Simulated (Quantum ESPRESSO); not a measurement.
Several settings converged on the (001) slab of MgO (cut from a parent of space group no. 225; 8 atoms in the cell)

```
MgO
1.0
    2.96799     0.00000     0.00000
   -2.96799     2.96799     0.00000
    0.00000     0.00000    20.29598
Mg O
4 4
Cartesian
  0.00000   0.00000   9.09869
 -1.48399   1.48399   7.00000
  0.00000   0.00000  13.29598
 -1.48399   1.48399  11.19739
 -1.48399   1.48399   9.09869
  0.00000   0.00000   7.00000
 -1.48399   1.48399  13.29598
  0.00000   0.00000  11.19739
```

Base method: PBE, GBRV 1.5 ultrasoft (PBE) pseudopotentials (plane waves; Quantum ESPRESSO).

Base settings: ecutwfc = 40 Ry; ecutrho = 200 Ry; occupations = smearing; smearing = fd; degauss = 0.00147 Ry; potentials = {Mg: mg_pbe_v1.4.uspp.F.UPF, O: o_pbe_v1.2.uspp.F.UPF}; K_POINTS = automatic 5 5 1 0 0 0; conv_thr = 1e-11 Ry; mixing_beta = 0.2.

The count of work is k-points × plane waves × bands × iterations; it is no time. Core times come from one kind of shared machine, to one figure; runs under 30 s give none.

**The vacuum**

The mesh stays at the base's, so the ladder's end is converged at best in this setting alone.

Only quantities that move along the ladder and can be compared are tabulated.

| vacuum between outermost atoms (Å) | free energy less the last step's (meV/atom) | largest difference of a force vector from the last step's (eV/Å) | gap on the mesh (eV) |
|---|---|---|---|
| 3.0 | -41.96 | 0.485 | 3.728 |
| 5.0 | -1.03 | 0.012 | 2.973 |
| 7.0 | 0.02 | 0.006 | 3.037 |
| 10.0 | 0.00 | 0.001 | 3.268 |
| 14.0 | 0.00 | 0.002 | 3.338 |
| 30.0 | 0.00 | 0.000 | 3.352 |

Smallest vacuum between outermost atoms (Å) that holds the free energy within 2 meV/atom of the last step, with all finer ones: 5.0; the step before is off by 42 meV/atom.

Smallest vacuum between outermost atoms (Å) that holds the forces within 0.01 eV/Å of the last step, with all finer ones: 7.0; the step before is off by 0.012 eV/Å.

Smallest vacuum between outermost atoms (Å) that holds the gap on the mesh within 0.05 eV of the last step, with all finer ones: 14.0; the step before is off by 0.084 eV.

**The plane-wave cutoff**

Moved along: ecutrho.

The mesh stays at the base's, so the ladder's end is converged at best in this setting alone.

Only quantities that move along the ladder and can be compared are tabulated.

| ecutwfc | free energy less the last step's (meV/atom) | largest difference of a force vector from the last step's (eV/Å) | gap on the mesh (eV) | count of work / last | core time / last (rough) |
|---|---|---|---|---|---|
| 20 Ry | 4700.35 | 0.208 | 2.993 | 0.26 | 0.2 |
| 24 Ry | 1266.64 | 0.092 | 3.159 | 0.27 | 0.2 |
| 28 Ry | 288.04 | 0.019 | 3.276 | 0.21 | 0.2 |
| 40 Ry | 8.75 | 0.003 | 3.338 | 0.33 | 0.3 |
| 48 Ry | 6.38 | 0.003 | 3.326 | 0.47 | 0.4 |
| 80 Ry | 0.00 | 0.000 | 3.343 | 1.0 | 1 |

Coarsest ecutwfc that holds the forces within 0.01 eV/Å of the last step, with all finer ones: 40 Ry, at 0.33 of the last step's count of work and about 0.3 of the last step's time; the step before is off by 0.019 eV/Å.

Coarsest ecutwfc that holds the free energy within 5 meV/atom: not settled: the last two steps still differ by 6.4 meV/atom, over half the tolerance, so the ladder does not show it.

Coarsest ecutwfc that holds the gap on the mesh within 0.05 eV of the last step, with all finer ones: 40 Ry, at 0.33 of the last step's count of work and about 0.3 of the last step's time; the step before is off by 0.067 eV.

On the base run: the starting cell has typed, rounded lattice constants, without a prior relaxation at this level. The slab is cut from that crystal, and its faces are unrelaxed. Its lattice was rescaled by up to half a per cent. Spin polarisation is off, though cut faces can carry moments; a gap of a slab can lie between surface states.

Left out of this page: 1 run of the series outside the window shown, repeating another row's setting, or not comparable.
